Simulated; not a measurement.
The reference is C in the diamond structure (space group Fd-3m, No. 227; a = 3.572 Å). Axes: x, y, z lie along the cube axes.

Level of theory: PBE, no SOC.

For the base:

The valley order comes out as a point along ⟨100⟩, about 1.2 Å⁻¹ from Γ 4.13 eV.

One thing is altered: biaxial strain −1.67 %, plane normal [111], relaxed out of plane (Cartesian); in-plane vectors clamped, the third vector and the atoms free.

**Question.** Estimate the effect on the valley order, in-plane stress and out-of-plane strain.

**Answer.** The valley order (the lowest conduction-band minima on the path, energy above the VBM, named in the base's zone) becomes a point along [010], about 1.2 Å⁻¹ from Γ 4.16 eV; Γ 5.27 eV (base: a point along ⟨100⟩, about 1.2 Å⁻¹ from Γ 4.13 eV); the mean in-plane stress (compression positive) comes out as +22.2 GPa; the out-of-plane strain comes out as +0.18 %.

The levels and masses belong to the bands next to the band gap. Stability against distortions was not tested.
